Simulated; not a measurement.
A calculation on CdIn2O4 (Fd-3m, No. 227, 14 atoms in the cell; start mp-19803) returned lattice constant a 9.256 Å, formation enthalpy -1.492 eV/atom.

Question: Which level of theory produced these numbers?
A. r²SCAN
B. LDA
C. PBE-D3(BJ)
D. PBE

Answer: C, PBE-D3(BJ)

The others give: r²SCAN 9.201 Å, -1.698 eV/atom; PBE 9.316 Å, -1.433 eV/atom; LDA 9.092 Å, -1.715 eV/atom.

Unless a cell is named, each level is at its own relaxed cell (LDA 13.42, PBE 14.44, PBE-D3(BJ) 14.16, r²SCAN 13.91 Å³/atom).

Caveats: the relaxation could not lower the start's symmetry, so the cell can be a saddle point above a distorted one (r²SCAN, PBE, LDA, PBE-D3(BJ)). The program's density-functional and Hartree–Fock values are scalar-relativistic unless marked +SOC, with PAW data made under PBE.

A start named mp-… is a Materials Project structure, which need not be a measured phase.
